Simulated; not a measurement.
Migration barriers of vacancies in oxides: PBE bands (plane waves to 420 eV, PAW, climbing-image NEB) beside r2SCAN single points (500 eV) at the PBE geometries. Forward barriers of single hops from the lowest site run, static nuclei, no finite-size correction. The rows are a random draw from the bands that converged and passed our checks of state and shape. Saddle orders were checked for a part of the study's bands only and are not shown. Vacancies start on their lattice site; split forms were not set up. Charge states are imposed. Spin-orbit coupling is left out.

```json
[
 {"Defect": "O vacancy in beta Ga2O3, charge +2", "Route": "a nearby O jumps into the vacancy (strongly reconstructed ends)", "Hop (Å), direction in the unit cell": "2.87 along (0.17, -0.49, 0.30)", "End over start, densest mesh run (eV)": "0.94", "Cell and PBE mesh": "120 sites, Γ", "r2SCAN k-points": "same mesh", "PBE (eV)": "1.91"},
 {"Defect": "O vacancy in spinel ZnGa2O4, charge +2", "Route": "a nearby O jumps into the vacancy", "Hop (Å), direction in the unit cell": "3.30 along (-0.28, 0.00, -0.28)", "End over start, densest mesh run (eV)": "0.00", "Cell and PBE mesh": "56 sites, Γ", "r2SCAN k-points": "same mesh", "PBE (eV)": "2.55"},
 {"Defect": "O vacancy in corundum, charge +2", "Route": "a nearby O jumps into the vacancy", "Hop (Å), direction in the unit cell": "2.88 along (-0.30, -0.69, 0.00)", "End over start, densest mesh run (eV)": "0.00", "Cell and PBE mesh": "120 sites, Γ", "r2SCAN k-points": "same mesh", "PBE (eV)": "2.63"},
 {"Defect": "O vacancy in rutile SnO2, charge 0", "Route": "a nearby O jumps into the vacancy", "Hop (Å), direction in the unit cell": "2.88 along (0.11, -0.49, -0.49)", "End over start, densest mesh run (eV)": "0.00", "Cell and PBE mesh": "72 sites, one k-point at (0.250, 0.250, 0.250)", "r2SCAN k-points": "same mesh", "PBE (eV)": "1.63"},
 {"Defect": "O vacancy in bixbyite In2O3, charge 0", "Route": "a nearby O jumps into the vacancy", "Hop (Å), direction in the unit cell": "2.79 along (0.18, 0.00, -0.21)", "End over start, densest mesh run (eV)": "0.00", "Cell and PBE mesh": "80 sites, one k-point at (0.250, 0.250, 0.250)", "r2SCAN k-points": "same mesh", "PBE (eV)": "0.61"},
 {"Defect": "O vacancy in polar orthorhombic HfO2, charge +2", "Route": "a nearby O jumps into the vacancy", "Hop (Å), direction in the unit cell": "2.05 along (0.11, 0.37, 0.10)", "End over start, densest mesh run (eV)": "0.16", "Cell and PBE mesh": "96 sites, Γ", "r2SCAN k-points": "same mesh", "PBE (eV)": "0.52"},
 {"Defect": "O vacancy in alpha Ga2O3, charge +2", "Route": "a nearby O jumps into the vacancy", "Hop (Å), direction in the unit cell": "3.05 along (-0.30, -0.69, 0.00)", "End over start, densest mesh run (eV)": "0.00", "Cell and PBE mesh": "120 sites, Γ", "r2SCAN k-points": "same mesh", "PBE (eV)": "1.95"},
 {"Defect": "Zn vacancy in wurtzite ZnO, charge -2", "Route": "a nearby Zn jumps into the vacancy", "Hop (Å), direction in the unit cell": "3.16 along (-0.65, -0.33, 0.49)", "End over start, densest mesh run (eV)": "0.00", "Cell and PBE mesh": "72 sites, one k-point at (0.125, 0.250, 0.250)", "r2SCAN k-points": "same mesh", "PBE (eV)": "0.88"}
]
```

**Question.** What does r2SCAN give for each row, and how does it differ from PBE over these rows?

**Answer.** In the order of the rows: 2.10, 2.75, 2.76, 2.03, 0.78, 0.52, 2.09, 0.96 eV. Against PBE it lies higher in 7 of 8 rows and lower in 0 (differences over 0.03 eV). The mean difference is +0.16 eV (median +0.15) and the mean size 0.16 eV; the largest, +0.40 eV, is in row 4.
